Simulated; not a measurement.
## One hop of interstitial Li in Li2S (Fm-3m), charge state +1

Defect: interstitial Li in Li2S (Fm-3m), charge state +1. The numbers are results of PBE, PAW (plane waves to 420 eV), not measurements.

Cell of 96 host sites held at the relaxed PBE lattice; the Γ point alone; Fermi-Dirac width 0.01 eV, spin-restricted; finite-size errors left in. Energies are static. The charge state is imposed; whether it is stable for some Fermi level was not computed. Sites that were not tried may lie lower.

Barriers: single points on a 2×2×2 k-point mesh shifted by half a step at the bands' geometries.

```
Route                                         Start site over the lowest site run (eV)  Hop (Å)  Forward barrier (eV)  Backward barrier (eV)                   Neighbours at the start                                                                  Neighbours at the saddle                        Saddle order  Forward, on the band's own sampling (eV)
--------------------------------------------  ----------------------------------------  -------  --------------------  ---------------------  ----------------------------------------  ----------------------------------------------------------------------------------------  ----------------------------------  ----------------------------------------
several atoms move together, Li the farthest                                      0.00     2.42                  0.48                   0.48  8 Li at 2.61; 4 S at 2.76, 2 S at 2.76 Å  2 Li at 2.47, Li at 2.57, Li at 2.64, Li at 2.95, 2 Li at 3.01; S at 2.36, 2 S at 2.41 Å  not checked, on a symmetry element                                      0.48
```

Paths come from climbing-image nudged elastic band runs.  A band can be held on a symmetry element, so unchecked saddle points there may be too high.
